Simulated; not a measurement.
**WC-type MoN (1 0 0) on Si0.5Ge0.5, ordered in pairs of (001) planes (0 0 1) (film strained to the substrate, started from cuts of the bulks and a machine-learned relaxation)**

A periodic stack without vacuum, WC-type MoN (1 0 0) on Si0.5Ge0.5, ordered in pairs of (001) planes (0 0 1) (film strained to the substrate, started from cuts of the bulks and a machine-learned relaxation): substrate slab Ge6Si4, film Mo8N8, surface cells [[-1, -1], [1, 0]] and [[-1, 1], [-1, -1]], film strained by -2.5 and -1.7 %, outermost planes Ge/Ge and Mo/N as cut, which need not be the usual terminations and can put a slab off its formula.

The start was prepared with a machine-learned potential, and the result is one local minimum, with the in-plane cell held and forces under 0.04 eV/Å; the film can end far from its bulk form.

Calculation: PBE (plane waves to 420 eV, PAW). Spin–orbit coupling is left out; the runs are not spin-polarised; PBE gaps are too small against experiment. Its k-point mesh 8×8×1, Fermi–Dirac width 0.05 eV.

* **interface area**: 15.7 Å²
* **period**: 24.97 Å
* **gaps between the outermost planes at the two interfaces**: 1.81 and 1.32 Å
* **Ge–Mo contacts across the interfaces within 1.22 times the sum of covalent radii**: 5, mean 2.83 Å (one of them runs to a Ge atom of the second plane and lies right at the limit; the other four, to the outermost Ge, are shorter than this mean)
* **Ge–N contacts across the interfaces within 1.22 times the sum of covalent radii**: 2, mean 1.89 Å

```
CELL_PARAMETERS angstrom
      3.95750     0.00060     0.05802
      0.00072     3.96199    -0.10911
     -1.26951    -2.35793    25.03305
ATOMIC_POSITIONS crystal
  Ge 0.03814 0.95831 0.01937
  Ge 0.55268 0.00638 0.08183
  Ge 0.09125 0.13404 0.24778
  Ge 0.60471 0.18102 0.30693
  Ge 0.13461 0.30578 0.47211
  Ge 0.64801 0.37592 0.53340
  Si 0.56640 0.54979 0.13828
  Si 0.07855 0.59092 0.19177
  Si 0.61775 0.72420 0.36306
  Si 0.12996 0.76350 0.41645
  Mo 0.15794 0.35815 0.60571
  Mo 0.72070 0.92481 0.60614
  N  0.45719 0.18818 0.67122
  N  0.96525 0.68786 0.67138
  Mo 0.46910 0.71563 0.70609
  Mo 0.97027 0.21742 0.70653
  N  0.73462 0.51706 0.77286
  N  0.23342 0.01792 0.77363
  Mo 0.73788 0.04380 0.80771
  Mo 0.24371 0.54539 0.80782
  N  0.00429 0.84381 0.87173
  N  0.50577 0.34552 0.87407
  Mo 0.01335 0.37221 0.90823
  Mo 0.51364 0.87386 0.91043
  N  0.25998 0.16464 0.96632
  N  0.79324 0.66966 0.96633
```
